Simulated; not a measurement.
A computed series for BaAg2GeS4: response to strain

The reference is BaAg2GeS4 (space group I-42m, No. 121; a = 6.726 Å, c = 8.050 Å).

Strains are applied to the cell and any free atomic positions relax.

Calculations: PBEsol, spin-orbit coupling left out.

| change | smallest direct gap | band gap | shortest interatomic distance |
|---|---|---|---|
| base | 0.94 eV | 0.48 eV | 2.224 Å |
| isotropic strain +0.75 % | 0.99 eV | 0.44 eV | 2.232 Å |
| isotropic strain +1.50 % | 1.04 eV | 0.41 eV | 2.240 Å |
| isotropic strain +2.25 % | 1.08 eV | 0.38 eV | 2.248 Å |
| isotropic strain +3.00 % | 1.13 eV | 0.35 eV | 2.255 Å |

No phonon test of stability was made.
